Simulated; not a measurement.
```yaml
crystal:
  lattice:
    - [5.22471, 0.02717, 0.01367]
    - [0.05207, 9.90307, 0.06059]
    - [0.02538, 0.06123, 10.15069]
  atoms:
    - { symbol: Hf, position: [0.55264, 0.34620, 0.11824] }
    - { symbol: Si, position: [0.57323, 0.38227, 0.63957] }
    - { symbol: Hf, position: [0.50420, 0.87491, 0.14328] }
    - { symbol: Hf, position: [0.53569, 0.87356, 0.63867] }
    - { symbol: Si, position: [0.92474, 0.38884, 0.40798] }
    - { symbol: Hf, position: [0.97752, 0.36843, 0.87481] }
    - { symbol: Hf, position: [0.95638, 0.84803, 0.38877] }
    - { symbol: Hf, position: [0.98393, 0.89534, 0.90096] }
    - { symbol: Hf, position: [0.46924, 0.13892, 0.37116] }
    - { symbol: Hf, position: [0.46729, 0.15445, 0.85867] }
    - { symbol: Hf, position: [0.46478, 0.60994, 0.39311] }
    - { symbol: Hf, position: [0.48774, 0.63741, 0.89613] }
    - { symbol: Si, position: [0.04296, 0.10049, 0.16500] }
    - { symbol: Hf, position: [0.02748, 0.14525, 0.60970] }
    - { symbol: Hf, position: [0.02953, 0.62347, 0.13910] }
    - { symbol: Hf, position: [0.03155, 0.63284, 0.65346] }
    - { symbol: O, position: [0.85108, 0.47613, 0.03796] }
    - { symbol: O, position: [0.86886, 0.46589, 0.55627] }
    - { symbol: O, position: [0.84729, 0.98697, 0.08148] }
    - { symbol: O, position: [0.86120, 0.97366, 0.55285] }
    - { symbol: O, position: [0.66171, 0.43831, 0.31372] }
    - { symbol: O, position: [0.65565, 0.48546, 0.77807] }
    - { symbol: O, position: [0.62456, 0.95502, 0.32056] }
    - { symbol: O, position: [0.64654, 0.98010, 0.81152] }
    - { symbol: O, position: [0.14177, 0.00677, 0.29540] }
    - { symbol: O, position: [0.13238, 0.05699, 0.79560] }
    - { symbol: O, position: [0.12325, 0.50153, 0.32689] }
    - { symbol: O, position: [0.15840, 0.54144, 0.82207] }
    - { symbol: O, position: [0.29815, 0.03101, 0.04599] }
    - { symbol: O, position: [0.36049, 0.03995, 0.54991] }
    - { symbol: O, position: [0.37552, 0.53350, 0.07892] }
    - { symbol: O, position: [0.38349, 0.50404, 0.56614] }
    - { symbol: O, position: [0.28168, 0.22141, 0.20700] }
    - { symbol: O, position: [0.31180, 0.28644, 0.70741] }
    - { symbol: O, position: [0.26281, 0.74806, 0.26942] }
    - { symbol: O, position: [0.29135, 0.77826, 0.77071] }
    - { symbol: O, position: [0.28132, 0.29813, 0.97076] }
    - { symbol: O, position: [0.13127, 0.26077, 0.44549] }
    - { symbol: O, position: [0.21655, 0.76564, 0.01859] }
    - { symbol: O, position: [0.22504, 0.75464, 0.51937] }
    - { symbol: O, position: [0.74737, 0.23300, 0.98146] }
    - { symbol: O, position: [0.66463, 0.26529, 0.50121] }
    - { symbol: O, position: [0.72131, 0.75145, 0.02007] }
    - { symbol: O, position: [0.71720, 0.72548, 0.52112] }
    - { symbol: O, position: [0.79526, 0.19875, 0.23378] }
    - { symbol: O, position: [0.77510, 0.25553, 0.73176] }
    - { symbol: O, position: [0.76070, 0.71176, 0.27010] }
    - { symbol: O, position: [0.79742, 0.74825, 0.77179] }
```

Level of theory: PBE (plane waves to 420 eV, PAW). Spin–orbit coupling is left out; PBE gaps are too small against experiment. Its k-point mesh 4×2×2, Fermi–Dirac width 0.01 eV.

Question: Give the composition and order of this alloy cell, and its volume, bond lengths and gap.

Answer: A 48-atom cell of (Hf,Si)O2 started in the polar orthorhombic (Pca2_1) structure, site fractions Hf 0.812, Si 0.188, short-range order -0.03 among the nearest mixed sites of the first mixed sublattice (0 is random, a negative value favours unlike neighbours), space group P1 at the end.
```
Quantity                                                                                                                                                                                                                            Result
--------------------------------------------------------  --------------------------------------------------------------------------------------------------------------------------------------------------------------------------------
volume per atom                                                                                                                                                                                                                   10.94 Å³
Hf–O bonds (within 1.22 times the sum of covalent radii)                                                                                                                                      2.198 Å on average, from 1.982 to 2.852 (95)
O–Si bonds (within 1.22 times the sum of covalent radii)                                                                                                                                      1.806 Å on average, from 1.687 to 2.057 (16)
check of the structure type                               not passed: over a tenth of the atoms count other neighbours than the ideal type within 1.2 times their shortest bond (scaled by covalent radii), so no mixing enthalpy is given
PBE gap over the mesh and listed points off it                                                                                                                                                                                     3.84 eV
```
